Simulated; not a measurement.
Functionals compared on the (111)A surface of zinc-blende InP, In-terminated, 2x2 In vacancy (bottom of the slab: 3 H on 4 bottom sites), in the program (plane waves, PAW). The structure was relaxed with PBE; the r2SCAN row is a single point on it. Cutoff 420 eV (500 eV for r2SCAN).

Set-up: 34 atoms, 12.6 Å thick at the start with caps and adatoms (thin: gaps and levels are the slab's own); mesh 3x3x1; 0.025 eV smearing; dipole correction on; 8 atoms held, the rest relaxed; held to the start's symmetry, so lower structures may exist; no spin, no spin-orbit, no U. It is one candidate, not shown to be the stable structure of the face. These notes are the PBE run's.

```tsv
functional	gap of the slab on its k-mesh (eV)	highest filled level below the top vacuum level (eV)	rough cost of the single point
PBE	0.81	4.46	–
r2SCAN	1.16	4.61	about 5 core-minutes (a rough figure)
```

The program is a first-principles code.
